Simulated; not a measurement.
Consider a (111) superlattice of 4 double layers of MgSe and 5 of CdS (both in the zinc blende type), in-plane lattice that of Ge; the cell holds Mg4Se4Cd5S5 (MgSe and CdS held in this type, which need not be the stable form). Offsets are the edge of CdS less that of MgSe. Strained layers along (111) are polar and the two interfaces differ (Se–Cd and S–Mg), so electric fields can tilt the bands within the layers and pull the superlattice's gap below that of either strained bulk; the single offset given leaves this tilt out.

Methods: PBE (plane waves to 420 eV, PAW); HSE06 (plane waves to 420 eV, PAW). Geometries and values that name no level are of the first. Spin–orbit coupling is left out; PBE gaps are too small against experiment. Its k-point mesh 9×9×1, Fermi–Dirac width 0.01 eV. HSE06 ran on meshes of its own (6×6×2); its edges and gaps are taken over the mesh and over extra points off it, mostly where PBE has its edges.

Q: Predict its period, gap and band alignment.

A: 
```
Item                                                                                    Result
-----------------------------------------------------------------------  ---------------------
period                                                                                 31.76 Å
in-plane lattice vector                                                                4.075 Å
strain of bulk MgSe held on this lattice, in plane and along the normal  -3.87 %, then +2.98 %
strain of bulk CdS held on this lattice, in plane and along the normal   -2.76 %, then +2.34 %
PBE gap of the superlattice over the mesh and listed points off it                     0.87 eV
valence offset, CdS less MgSe (PBE)                                                   +0.14 eV
valence offset, CdS less MgSe (HSE06 edges on the PBE line-up)                        +0.14 eV
```
